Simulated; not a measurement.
Subject: the energy of the planar defects of cell A: its excess over the perfect crystal divided by two times its cross-section, so a mean of the two. Reaction: 94 Mg (hcp) → cell A.

Cell A: a periodic cell of Mg (hcp, P6₃/mmc) with two planar defects parallel to (1 0 -1 2), both mirror twin boundaries but of unlike atomic structure (four atoms lie in the boundary plane at z = 0, two in that at z = 0.5), composition Mg94, 48.5 Å² in cross-section and 44.9 Å long, its in-plane vectors held at the host's; spin state with PBE: run without spin, k-point mesh 6×5×1.
```yaml
crystal:
  lattice:
    - [6.38996, 0.00000, 0.00000]
    - [0.00000, 7.59115, 0.00269]
    - [0.00000, 0.01601, 44.86720]
  atoms:
    - { symbol: Mg, position: [0.25000, 0.70439, 0.03556] }
    - { symbol: Mg, position: [0.50000, 0.87894, 0.09028] }
    - { symbol: Mg, position: [0.75000, 0.70439, 0.03556] }
    - { symbol: Mg, position: [0.00000, 0.87894, 0.09028] }
    - { symbol: Mg, position: [0.25000, 0.15898, 0.05019] }
    - { symbol: Mg, position: [0.00000, 0.46622, 0.07914] }
    - { symbol: Mg, position: [0.25000, 0.61600, 0.13418] }
    - { symbol: Mg, position: [0.75000, 0.15898, 0.05019] }
    - { symbol: Mg, position: [0.50000, 0.46622, 0.07914] }
    - { symbol: Mg, position: [0.75000, 0.61600, 0.13418] }
    - { symbol: Mg, position: [0.25000, 0.19845, 0.12024] }
    - { symbol: Mg, position: [0.50000, 0.34772, 0.17616] }
    - { symbol: Mg, position: [0.25000, 0.66985, 0.20440] }
    - { symbol: Mg, position: [0.50000, 0.81499, 0.26063] }
    - { symbol: Mg, position: [0.75000, 0.19845, 0.12024] }
    - { symbol: Mg, position: [0.00000, 0.34772, 0.17616] }
    - { symbol: Mg, position: [0.75000, 0.66985, 0.20440] }
    - { symbol: Mg, position: [0.00000, 0.81499, 0.26063] }
    - { symbol: Mg, position: [0.00000, 0.93576, 0.16220] }
    - { symbol: Mg, position: [0.25000, 0.08156, 0.21839] }
    - { symbol: Mg, position: [0.00000, 0.40359, 0.24666] }
    - { symbol: Mg, position: [0.25000, 0.54883, 0.30288] }
    - { symbol: Mg, position: [0.50000, 0.93576, 0.16220] }
    - { symbol: Mg, position: [0.75000, 0.08156, 0.21839] }
    - { symbol: Mg, position: [0.50000, 0.40359, 0.24666] }
    - { symbol: Mg, position: [0.75000, 0.54883, 0.30288] }
    - { symbol: Mg, position: [0.25000, 0.13704, 0.28874] }
    - { symbol: Mg, position: [0.50000, 0.28310, 0.34497] }
    - { symbol: Mg, position: [0.25000, 0.60506, 0.37369] }
    - { symbol: Mg, position: [0.50000, 0.76322, 0.42922] }
    - { symbol: Mg, position: [0.75000, 0.13704, 0.28874] }
    - { symbol: Mg, position: [0.00000, 0.28310, 0.34497] }
    - { symbol: Mg, position: [0.75000, 0.60506, 0.37369] }
    - { symbol: Mg, position: [0.00000, 0.76322, 0.42922] }
    - { symbol: Mg, position: [0.00000, 0.87037, 0.33103] }
    - { symbol: Mg, position: [0.25000, 0.01650, 0.38707] }
    - { symbol: Mg, position: [0.00000, 0.33225, 0.41497] }
    - { symbol: Mg, position: [0.25000, 0.48834, 0.46723] }
    - { symbol: Mg, position: [0.50000, 0.87037, 0.33103] }
    - { symbol: Mg, position: [0.75000, 0.01650, 0.38707] }
    - { symbol: Mg, position: [0.50000, 0.33225, 0.41497] }
    - { symbol: Mg, position: [0.75000, 0.48834, 0.46723] }
    - { symbol: Mg, position: [0.25000, 0.07899, 0.46182] }
    - { symbol: Mg, position: [0.50000, 0.39879, 0.99998] }
    - { symbol: Mg, position: [0.75000, 0.07899, 0.46182] }
    - { symbol: Mg, position: [0.00000, 0.39879, 0.99998] }
    - { symbol: Mg, position: [0.00000, 0.98410, 0.00002] }
    - { symbol: Mg, position: [0.50000, 0.98410, 0.00002] }
    - { symbol: Mg, position: [0.00000, 0.79487, 0.49999] }
    - { symbol: Mg, position: [0.50000, 0.79487, 0.49999] }
    - { symbol: Mg, position: [0.25000, 0.70457, 0.96444] }
    - { symbol: Mg, position: [0.50000, 0.87881, 0.90969] }
    - { symbol: Mg, position: [0.75000, 0.70457, 0.96444] }
    - { symbol: Mg, position: [0.00000, 0.87881, 0.90969] }
    - { symbol: Mg, position: [0.25000, 0.15863, 0.94977] }
    - { symbol: Mg, position: [0.00000, 0.46628, 0.92088] }
    - { symbol: Mg, position: [0.25000, 0.61583, 0.86580] }
    - { symbol: Mg, position: [0.75000, 0.15863, 0.94977] }
    - { symbol: Mg, position: [0.50000, 0.46628, 0.92088] }
    - { symbol: Mg, position: [0.75000, 0.61583, 0.86580] }
    - { symbol: Mg, position: [0.25000, 0.19849, 0.87977] }
    - { symbol: Mg, position: [0.50000, 0.34763, 0.82382] }
    - { symbol: Mg, position: [0.25000, 0.66993, 0.79561] }
    - { symbol: Mg, position: [0.50000, 0.81500, 0.73937] }
    - { symbol: Mg, position: [0.75000, 0.19849, 0.87977] }
    - { symbol: Mg, position: [0.00000, 0.34763, 0.82382] }
    - { symbol: Mg, position: [0.75000, 0.66993, 0.79561] }
    - { symbol: Mg, position: [0.00000, 0.81500, 0.73937] }
    - { symbol: Mg, position: [0.00000, 0.93581, 0.83781] }
    - { symbol: Mg, position: [0.25000, 0.08153, 0.78159] }
    - { symbol: Mg, position: [0.00000, 0.40371, 0.75335] }
    - { symbol: Mg, position: [0.25000, 0.54889, 0.69712] }
    - { symbol: Mg, position: [0.50000, 0.93581, 0.83781] }
    - { symbol: Mg, position: [0.75000, 0.08153, 0.78159] }
    - { symbol: Mg, position: [0.50000, 0.40371, 0.75335] }
    - { symbol: Mg, position: [0.75000, 0.54889, 0.69712] }
    - { symbol: Mg, position: [0.25000, 0.13725, 0.71128] }
    - { symbol: Mg, position: [0.50000, 0.28321, 0.65503] }
    - { symbol: Mg, position: [0.25000, 0.60542, 0.62634] }
    - { symbol: Mg, position: [0.50000, 0.76353, 0.57077] }
    - { symbol: Mg, position: [0.75000, 0.13725, 0.71128] }
    - { symbol: Mg, position: [0.00000, 0.28321, 0.65503] }
    - { symbol: Mg, position: [0.75000, 0.60542, 0.62634] }
    - { symbol: Mg, position: [0.00000, 0.76353, 0.57077] }
    - { symbol: Mg, position: [0.00000, 0.87064, 0.66899] }
    - { symbol: Mg, position: [0.25000, 0.01661, 0.61291] }
    - { symbol: Mg, position: [0.00000, 0.33269, 0.58507] }
    - { symbol: Mg, position: [0.25000, 0.48872, 0.53280] }
    - { symbol: Mg, position: [0.50000, 0.87064, 0.66899] }
    - { symbol: Mg, position: [0.75000, 0.01661, 0.61291] }
    - { symbol: Mg, position: [0.50000, 0.33269, 0.58507] }
    - { symbol: Mg, position: [0.75000, 0.48872, 0.53280] }
    - { symbol: Mg, position: [0.25000, 0.07934, 0.53815] }
    - { symbol: Mg, position: [0.75000, 0.07934, 0.53815] }
```

Reference: Mg (hcp, P6₃/mmc), 4 atoms in the cell, the relaxed perfect crystal repeated, atoms not moved again, k-point mesh 6×5×19 on the run's own vectors.

Plane-wave PAW calculations with the program, its PAW set soft_1, cutoff 420 eV. The structures are at rest with PBE, within the held lattices. Neutral cells; Fermi-Dirac smearing of at most 0.10 eV in the solids, energies taken to zero width. Larger cells are relaxed from a start prepared with the learned potential CHGNet, on a coarser mesh till forces fall under 0.03 eV/Å, which some starts already meet. A dispersion term (D3(BJ), or D4 for r2SCAN) was computed beside these levels and is taken off wherever the name lacks it. No zero-point or thermal terms. Cells are local rest points, mostly with their start's symmetry. Values are for these cell sizes. The meshes may leave some tens of mJ/m² unsettled. Cell A has symmetry Pm within 0.02 Å and got no random move, so less symmetric positions, which may lie lower, weren't tried. Values are rounded to 10 mJ/m².

### Question
What is the computed value (PBE)?

### Answer
190 mJ/m², for 94 Mg (hcp) → cell A.
